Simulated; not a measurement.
NaNbO3 (Pm-3m, No. 221, 5 atoms in the cell; start mp-3136; high-temperature phase), treated with LDA (PAW).

Settings: plane-wave cutoff 520 eV, 8×8×8 k mesh, Fermi–Dirac smearing 0.01 eV, no spin polarisation, scalar-relativistic PAW data made under PBE.

Cell (relaxed at this level):

```cif
data_NaNbO3
_chemical_formula_sum 'Na1 Nb1 O3'
_space_group_name_H-M_alt 'P 1'
_space_group_IT_number 1
_cell_length_a 3.91464
_cell_length_b 3.91464
_cell_length_c 3.91464
_cell_angle_alpha 90.000
_cell_angle_beta 90.000
_cell_angle_gamma 90.000
loop_
_space_group_symop_operation_xyz
  'x, y, z'
loop_
_atom_site_label
_atom_site_type_symbol
_atom_site_fract_x
_atom_site_fract_y
_atom_site_fract_z
_atom_site_occupancy
Na1 Na 0.00000 0.00000 0.00000 1
Nb1 Nb 0.50000 0.50000 0.50000 1
O1 O 0.50000 0.50000 0.00000 1
O2 O 0.00000 0.50000 0.50000 1
O3 O 0.50000 0.00000 0.50000 1
```

Question: Estimate the band gap and bulk modulus B0 that the calculation returns.

Answer: 
- band gap: 1.67 eV (on the SCF k mesh)
- bulk modulus B0: 206 GPa

Note: the relaxation could not lower the start's symmetry, so the cell can be a saddle point above a distorted one; the bulk modulus is −V dP/dV from two relaxed cells at ±2 % in volume.

Spin–orbit coupling is not included.

Computed values are for the static lattice.

Computing time: very roughly 9 core-seconds.

A start named mp-… is a Materials Project structure, which need not be a measured phase.

The program is a quantum-chemistry and plane-wave code.
